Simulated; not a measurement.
Input for TaSe2 on WTe2 (WTe2 trigonal-prismatic (1H), a metastable form; TaSe2 trigonal-prismatic (1H); facing atoms over hollows or bridges; layers strained to one cell):

Input:
```yaml
crystal:
  lattice:
    - [3.510164247, 0.0, 0.0]
    - [-1.755082124, 3.039891409, 0.0]
    - [0.0, 0.0, 28.08]
  atoms:
    - { symbol: Te, position: [0.6666667, 0.3333333, 0.3205128] }
    - { symbol: W, position: [0.3333333, 0.6666667, 0.3849715] }
    - { symbol: Te, position: [0.6666667, 0.3333333, 0.4494302] }
    - { symbol: Se, position: [0.0, 0.0, 0.5598291] }
    - { symbol: Ta, position: [0.3333333, 0.6666667, 0.6196581] }
    - { symbol: Se, position: [0.0, 0.0, 0.6794872] }
  symmetry: { detect: true }
basis:
  ecutwfc: 420
  ecutrho_ratio: 4
  xc_grid: 2
kpoints:
  mp_grid: { grid: [15, 15, 1] }
hamiltonian:
  xc: pbe
  dispersion: d3bj
  pseudopotentials: { kind: paw }
scf:
  n_extra_bands: 20
  occupations: { method: fermi_dirac, width: 0.05 }
output:
  forces: true
  eigenstates:
    kpoints:
      - [0.0, 0.0, 0]
      - [0.333333, 0.333333, 0]
      - [-0.5, 0.0, 0]
      - [0.166667, 0.166667, 0]
    e_range: [-3, 3.5]
    localisation: true
efield:
  axis: 3
  dipole_correction: true
relax:
  f_tol: 0.012
  max_steps: 80
```

All values below come from PBE+D3(BJ) (plane waves to 420 eV, PAW). No spin–orbit coupling; the runs are not spin-polarised. Its k-point mesh 15×15×1, Fermi–Dirac width 0.05 eV. A dipole correction is on.

Task: What does the end of the output print (band table and long remarks left out, numbers rounded to eight decimals)?

Result: 
```
SCF converged after 8 iterations
Free energy (F): -45220.233235 eV
Harris-Foulkes:  -45220.233235 eV  (|F-HF|=1.09e-8)
Internal energy: -45220.208935 eV  (E = F + TS)
E sigma→0 (E₀):  -45220.221085 eV
Entropy (-TS):   -0.024299 eV (-4.050 meV/atom)
Fermi energy:    2.983856 eV
Dipole field:    D = -0.029858 V/Å  (p = -0.049440 e·Å, saw-weighted, corrected)
Work function:   Φ+ = 5.5010 eV   Φ− = 4.6626 eV
Levels:          The Fermi level and band energies are counted from a zero that moves with the ramp; work functions are not
--- Per-component energies (eV) ---
  E_band       = -2294.741050
  E_kinetic    = 1416.044744
  E_local      = -110110.012668  (includes V_loc(G=0)·N_el)
  E_nonlocal   = -1795.832245
  E_hartree    = 54802.560574
  E_xc         = -943.126433
  E_vxc        = -848.572275  (∫ρ·V_xc dr)
  E_paw        = -30107.373726  (= ΣΔE_a)
  E_vpaw       = -561.592103  (= ΣTr[D̂ρ^β])
  E_aug_tail   = -0.001411  (compensation charges beyond the density's cutoff)
  E_efield     = 0.000738  (sawtooth field / dipole correction)
  E_vefield    = 0.081064  (∫n·V_field dr)
  E_ewald      = 41520.033896
  E_disp       = -2.502403  (pairwise vdW)
  E_smearing   = -0.024299  (= −TS)
  E_closure    = 0.000000  (closes the sum)
  Σ components = -45220.233235   (vs F -45220.233235, Δ=0.00e0)
--- Forces (eV/Å), atoms counted from 1 ---
  atom   1  Te     0.00000000    0.00000000     0.00129085
  atom   2  W     0.00000000     0.00000000     0.00131586
  atom   3  Te    0.00000000     0.00000000     0.00018121
  atom   4  Se    0.00000000     0.00000000    -0.00159855
  atom   5  Ta     0.00000000    0.00000000    -0.00117915
  atom   6  Se    0.00000000     0.00000000    -0.00000152
  max |Σ_I F_I| component: 8.69e-6 eV/Å
--- Relaxed structure (5 steps of the walk, 3 accepted, 0 SCFs on fresh bases) ---
  F+E_penalty+E_count = -45220.23323479 eV   max|allowed force component| = 1.600e-3 eV/Å
  atoms:
    - { symbol: Te, position: [0.66666667, 0.33333333, 0.32105493] }
    - { symbol: W, position: [0.33333333, 0.66666667, 0.38608981] }
    - { symbol: Te, position: [0.66666667, 0.33333333, 0.45089655] }
    - { symbol: Se, position: [0.0, 0.0, 0.55979893] }
    - { symbol: Ta, position: [0.33333333, 0.66666667, 0.61837157] }
    - { symbol: Se, position: [0.0, 0.0, 0.67767712] }
```

Cost: about 4 core-minutes (a rough figure).
